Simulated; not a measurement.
Thickness series in ZnSe

The reference is ZnSe in the zinc blende structure (space group F-43m, No. 216; a = 5.7330 Å). Axes: x, y, z lie along the cube axes.

Free-standing slabs (2 atom(s) a layer) normal to [110] with 15 Å of vacuum; in-plane cell held at bulk.

Level of theory: Kohn–Sham DFT with the PBE functional, run with PAW and 420 eV plane waves, spin-orbit coupling left out.

Notes on the quantities. excess energy per area of both faces: slab less bulk energy over the cell's area: twice a surface energy.

```json
[
 {"change": "base", "band gap": "1.15 eV", "gap character": "–", "excess energy per area of both faces": "–"},
 {"change": "1 layer", "band gap": "1.91 eV", "gap character": "indirect, U → Γ", "excess energy per area of both faces": "–"},
 {"change": "2 layers", "band gap": "2.40 eV", "gap character": "direct at Γ", "excess energy per area of both faces": "0.47 J/m²"},
 {"change": "3 layers", "band gap": "1.91 eV", "gap character": "direct at Γ", "excess energy per area of both faces": "___"},
 {"change": "4 layers", "band gap": "1.85 eV", "gap character": "direct at Γ", "excess energy per area of both faces": "0.61 J/m²"},
 {"change": "5 layers", "band gap": "1.72 eV", "gap character": "direct at Γ", "excess energy per area of both faces": "0.63 J/m²"},
 {"change": "6 layers", "band gap": "1.65 eV", "gap character": "direct at Γ", "excess energy per area of both faces": "___"},
 {"change": "7 layers", "band gap": "1.58 eV", "gap character": "direct at Γ", "excess energy per area of both faces": "0.63 J/m²"}
]
```

Question: What belongs in the blanks?

Answer: 
- 3 layers, excess energy per area of both faces: 0.68 J/m²
- 6 layers, excess energy per area of both faces: 0.62 J/m²

The excess energy carries the mismatch between the slab's and the bulk's meshes. Stability against distortions was not tested. k-point labels follow each cell's own Brillouin zone.
